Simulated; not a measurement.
The reference is MgSe in the rock salt structure (space group Fm-3m, No. 225; a = 5.3913 Å). Axes: x, y, z lie along the cube axes.

Calculations: Kohn–Sham DFT with the LDA functional, run with PAW and 420 eV plane waves, without spin-orbit coupling.

For the base:

```
Property    Value
--------  -------
Band gap  1.72 eV
```

Perturbation: uniaxial strain ε_zz = +2.50 %, all other strain components held at zero; the atoms relax in the strained cell.

Task: Estimate the effect on the band gap.

Result: The band gap drops by 0.153 eV (1.72 eV → 1.56 eV).

Task: What happens to the hole mass?

Result: The hole mass is 0.15 mₑ along z, 0.79 mₑ across (at Γ).

Effective masses come from finite differences of ±0.01 Å⁻¹. No phonon test of stability was made.
